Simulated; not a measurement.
GaP in the zinc blende type, held in plane at the (001) lattices named and relaxed along the normal at PBE; compressive side, and the AlP lattice, which is almost matched (0.04 % tensile). Left out are strains over 5 %, unequal in-plane strains and gaps under 0.1 eV.

Values marked by level come from PBE (plane waves to 420 eV, PAW); HSE06 (plane waves to 420 eV, PAW). Geometries and values that name no level are of the first. No spin–orbit coupling; PBE gaps are too small against experiment. HSE06 ran on meshes of its own (5×5×4); its edges and gaps are taken over the mesh and over extra points off it, mostly where PBE has its edges.

```json
[
 {"in-plane lattice of": "Si -3 %", "in-plane strain (%)": "-3.610", "HSE06 gap (eV)": "1.91"},
 {"in-plane lattice of": "GaP -3 %", "in-plane strain (%)": "-2.990", "HSE06 gap (eV)": "1.98"},
 {"in-plane lattice of": "Si -2 %", "in-plane strain (%)": "-2.610", "HSE06 gap (eV)": "2.03"},
 {"in-plane lattice of": "GaP -2 %", "in-plane strain (%)": "-1.990", "HSE06 gap (eV)": "2.10"},
 {"in-plane lattice of": "Si -1 %", "in-plane strain (%)": "-1.620", "HSE06 gap (eV)": "withheld"},
 {"in-plane lattice of": "GaP -1 %", "in-plane strain (%)": "-0.9900", "HSE06 gap (eV)": "2.21"},
 {"in-plane lattice of": "Si", "in-plane strain (%)": "-0.6300", "HSE06 gap (eV)": "2.25"},
 {"in-plane lattice of": "AlP", "in-plane strain (%)": "0.04000", "HSE06 gap (eV)": "2.32"}
]
```

Problem. Fit y = a + b x to the rows shown by least squares, with x the second column and y the third, and predict the withheld row.

Solution. The fit gives a = 2.320 and b = 0.113, with a root-mean-square miss of 0.003 on the rows shown. At x = -1.620 it predicts 2.14; the run gives 2.14, a miss of 0.00.
